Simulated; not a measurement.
Defect: interstitial Li in LiTaO3 (R3c), charge state +1. All values below come from PBE, PAW (plane waves to 420 eV).

Cell of 120 host sites held at the relaxed PBE lattice; the Γ point alone; Fermi-Dirac width 0.01 eV, spin-restricted; finite-size errors left in. Static, classical nuclei. Spin-orbit coupling is left out. The charge state is imposed; whether it is stable for some Fermi level was not computed. Sites that were not tried may lie lower.

One image of a converged migration path:

```xyz
121
Lattice="10.3826 0.0000 0.0000 -5.1913 8.9916 0.0000 0.0000 0.0000 13.9217" Properties=species:S:1:pos:R:3 pbc="T T T"
Li    -1.8038    -1.0256     4.5476
Li    -2.5448     4.5144     3.9291
Li     5.1975    -0.0261     3.9235
Li     2.5996     4.5538     3.9358
Li     2.5686     1.4921     1.6226
Li    -0.0131     5.9731     1.6127
Li     7.8074     1.4726     1.5923
Li     5.2159     6.0276     1.6039
Ta     2.6558     1.5511     4.6576
Ta     0.0258     6.0003     4.6496
Ta     7.7658     1.5580     4.6123
Ta     5.2609     5.9130     4.6449
Ta     0.0146     3.0145     2.3199
Ta    -2.5596     7.4794     2.3172
Ta     5.1805     2.9893     2.2861
Ta     2.5322     7.4911     2.1775
O      1.0701     1.7252     3.2607
O     -1.5532     6.1623     3.2717
O      6.1777     1.6983     3.2870
O      3.6000     6.3401     3.3576
O      3.5426     2.8059     3.2730
O      0.9363     7.2660     3.2390
O      8.7408     2.7971     3.2808
O      6.1691     7.2438     3.2714
O      3.2110     0.0474     3.2770
O      0.6545     4.5525     3.2683
O      8.3299     0.0908     3.1648
O      5.8177     4.5504     3.2516
O     -0.6200     1.5437     0.9603
O     -3.2195     6.0379     0.9482
O      4.5413     1.5510     0.9443
O      1.9367     6.0294     0.9216
O      1.5755     3.1810     0.9347
O     -1.0121     7.6749     0.9429
O      6.7679     3.1707     0.9515
O      4.1707     7.6562     0.9192
O     -0.9372     4.2753     0.9530
O     -3.5457     8.7649     0.9653
O      4.2434     4.2982     0.9546
O      1.6458     8.7880     0.8879
Li     2.6162     1.5009     8.5605
Li     0.0218     6.0061     8.5883
Li     7.8054     1.4928     8.5639
Li     5.2124     6.0045     8.5578
Li     0.0065     2.9841     6.2394
Li    -2.5718     7.5252     6.2326
Li     5.2186     3.0032     6.3046
Li     2.5108     7.4139     6.5696
Ta     0.0035     2.9994     9.2878
Ta    -2.5827     7.4964     9.2841
Ta     5.2098     3.0027     9.2944
Ta     2.6156     7.4996     9.3297
Ta     0.0203     0.0097     6.9639
Ta    -2.5615     4.5058     6.9863
Ta     5.2243     0.0051     6.9610
Ta     2.6063     4.4927     6.9822
O     -1.5528     3.1621     7.9024
O     -4.1261     7.6889     7.9002
O      3.6364     3.1796     7.9153
O      1.0510     7.6770     7.9171
O      0.9599     4.2847     7.9232
O     -1.6099     8.7719     7.9039
O      6.1600     4.2804     7.9135
O      3.5669     8.7581     7.9230
O      0.6454     1.5590     7.8930
O     -1.9316     6.0397     7.9257
O      5.8525     1.5488     7.9037
O      3.2357     6.0437     7.9252
O      1.9665     3.0592     5.6071
O     -0.6102     7.5498     5.5815
O      7.1554     3.0542     5.6019
O      4.6333     7.4547     5.6725
O      1.5950     0.2127     5.5588
O     -0.9891     4.6745     5.5957
O      6.8461     0.1204     5.5563
O      4.1964     4.6451     5.5872
O      4.3007     1.2952     5.5904
O      1.6908     5.7981     5.5936
O      9.4188     1.1895     5.5433
O      6.9034     5.7644     5.5877
Li     0.0031     3.0005    13.2109
Li    -2.6098     7.4801    13.1878
Li     5.2057     3.0029    13.1549
Li     2.5953     7.5042    13.1082
Li     0.0060     0.0052    10.8972
Li    -2.5899     4.5049    10.8834
Li     5.1968     0.0009    10.8587
Li     2.6059     4.5058    10.8681
Ta     0.0078     0.0052    13.9267
Ta    -2.5918     4.4926    13.9275
Ta     5.1564     0.0108    13.8826
Ta     2.6067     4.4706    13.8918
Ta     2.5856     1.5023    11.5845
Ta    -0.0056     5.9926    11.6065
Ta     7.7934     1.5105    11.6115
Ta     5.2058     5.9965    11.6126
O      3.6073     0.1755    12.5402
O      1.0232     4.6722    12.5406
O      8.8130     0.1856    12.5477
O      6.2194     4.6709    12.5535
O      0.9487     1.2766    12.5493
O     -1.6540     5.7699    12.5514
O      6.1282     1.2901    12.5400
O      3.5431     5.7753    12.5422
O      3.2388     3.0450    12.5456
O      0.6268     7.5455    12.5399
O      8.4321     3.0443    12.5600
O      5.8373     7.5411    12.5526
O      1.9754     0.0576    10.2221
O     -0.6283     4.5441    10.2268
O      7.1577     0.0521    10.2405
O      4.5755     4.5471    10.2306
O      4.1869     1.6838    10.2325
O      1.5903     6.1754    10.2436
O      9.3728     1.6808    10.2323
O      6.7793     6.1852    10.2315
O      1.6653     2.7768    10.2277
O     -0.9271     7.2724    10.2269
O      6.8637     2.7835    10.2329
O      4.2707     7.2828    10.2471
Li     0.4522     0.0207     3.8303
```
Cell charge +1.

Which atoms (counted from 1) feel the largest forces?


```tsv
atom	element	Fx	Fy	Fz (eV/Å)
1	Li	-0.51	-0.25	0.18
121	Li	-0.36	0.02	0.10
48	Li	-0.05	-0.03	0.13
25	O	0.07	0.01	-0.01
27	O	0.06	-0.02	0.01
```
